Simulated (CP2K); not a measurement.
A self-consistent single point of SrP₂Ru₂ (I4/mmm, 5 atoms in the cell) with CP2K.

Method of the run: PBEsol, GPW, DZVP-MOLOPT-SR-GTH basis, GTH-PBE potentials (GTH_POTENTIALS) (CP2K).

The change in words: lattice scaled by 0.98. Reference geometry:
```
Sr(PRu)2
1.0
    6.36590     0.00000     0.00000
    3.81394     5.09692     0.00000
   -5.08992    -2.54846     2.85005
Sr P Ru
1 2 2
Direct
  0.00000   0.00000   0.00000
  0.65076   0.65076   0.00000
  0.34924   0.34924   0.00000
  0.25000   0.75000   0.50000
  0.75000   0.25000   0.50000
```

Reference input (self-consistent single point, DFT PBEsol, GPW, DZVP-MOLOPT-SR-GTH basis, GTH-PBE potentials (GTH_POTENTIALS)): CUTOFF = 500 Ry; REL_CUTOFF = 40 Ry; SMEAR/METHOD = GAUSSIAN; SIGMA = 0.1 eV; KPOINTS/SCHEME = MONKHORST-PACK 7 7 7; XC_FUNCTIONAL = PBE:PBESOL; Sr/BASIS_SET = DZVP-MOLOPT-SR-GTH-q10; Sr/POTENTIAL = GTH-PBE-q10; P/BASIS_SET = DZVP-MOLOPT-SR-GTH-q5; P/POTENTIAL = GTH-PBE-q5; Ru/BASIS_SET = DZVP-MOLOPT-SR-GTH-q16; Ru/POTENTIAL = GTH-PBE-q16. This run's input differs from it in these lines:

```diff
@@ -66,5 +66,5 @@
     &CELL
-      A 6.36590300 0.00000000 0.00000000
-      B 3.81393600 5.09692200 0.00000000
-      C -5.08992000 -2.54846100 2.85005000
+      A 6.23858600 0.00000000 0.00000000
+      B 3.73765800 4.99498300 0.00000000
+      C -4.98812200 -2.49749200 2.79304900
       PERIODIC XYZ
@@ -73,6 +73,6 @@
       Sr       0.00000000     0.00000000     0.00000000
-      P        6.62463203     3.31687296     0.00000000
-      P        3.55520697     1.78004904     0.00000000
-      Ru       1.90696775     2.54846100     1.42502500
-      Ru       3.18295125     0.00000000     1.42502500
+      P        6.49214055     3.25053514     0.00000000
+      P        3.48410345     1.74444786     0.00000000
+      Ru       1.86882900     2.49749125     1.39652450
+      Ru       3.11929300    -0.00000025     1.39652450
     &END COORD
```

Output (repeated stretches shortened):

```
 SCF WAVEFUNCTION OPTIMIZATION

  Step     Update method      Time    Convergence         Total energy    Change
     1 NoMix/Diag. 0.30E+00      -     1.90951079      -234.7473308889 -2.35E+02
     2 Broy./Diag. 0.30E+00      -     0.06483685      -236.5373376529 -1.79E+00
     3 Broy./Diag. 0.30E+00      -     0.05734844      -234.5950125567  1.94E+00
     4 Broy./Diag. 0.30E+00      -     0.02562093      -233.1672492497  1.43E+00
     5 Broy./Diag. 0.30E+00      -     0.01146769      -233.2221769291 -5.49E-02
     6 Broy./Diag. 0.30E+00      -     0.01074840      -233.1697503354  5.24E-02
   [... 10 lines left out ...]
    17 Broy./Diag. 0.30E+00      -     0.00000048      -233.1973857477 -3.88E-06
    18 Broy./Diag. 0.30E+00      -     0.00000019      -233.1973864886 -7.41E-07
    19 Broy./Diag. 0.30E+00      -     0.00000018      -233.1973844454  2.04E-06
    20 Broy./Diag. 0.30E+00      -     0.00000003      -233.1973844315  1.39E-08
  *** SCF run converged in    20 steps ***

  Overlap energy of the core charge distribution:               0.00000000029597
  Self energy of the core charge distribution:               -427.46108079068870
  Core Hamiltonian energy:                                     99.04951540834934
  Hartree energy:                                             123.24349431187166
  Exchange-correlation energy:                                -28.02901061601649
  Smearing free energy correction:                             -0.00030274526131
  Fermi energy:                                                 0.42960910585665

  Total energy:                                              -233.19738443148384
  Total energy (extrapolated to sigma->0):                   -233.19723305885319

   [... lines left out ...]

 STRESS| Analytical stress tensor [bar]
 STRESS|                        x                   y                   z
 STRESS|      x        6.76598226871E+04  -1.95663095631E+04   8.34723082356E+00
 STRESS|      y       -1.95663095631E+04   9.69418473354E+04   4.41007879558E+00
 STRESS|      z        8.34723082356E+00   4.41007879558E+00   1.06744681140E+05
 STRESS| 1/3 Trace                                             9.04487837209E+04
```

The run converged in 20 iterations. Against the reference run the free energy goes up by 25.7 meV/atom, the pressure goes from -0.93 to 9.04 GPa and the largest force goes from 0.300 to 1.244 eV/Å.

The starting cell comes from a database of computed structures (which also holds hypothetical and non-ambient phases and stackings), without a prior relaxation at this level. For this run, on top of that: lattice scaled by 0.98. Spin polarisation is off. Values carry the incompleteness of an atom-centred basis. The potentials were made for another functional than the one used. With a pressure of about 9 GPa the cell is away from its equilibrium volume at this level. Forces in this geometry exceed 1 eV/Å.

Cost on one core of a shared machine: roughly 2 min.
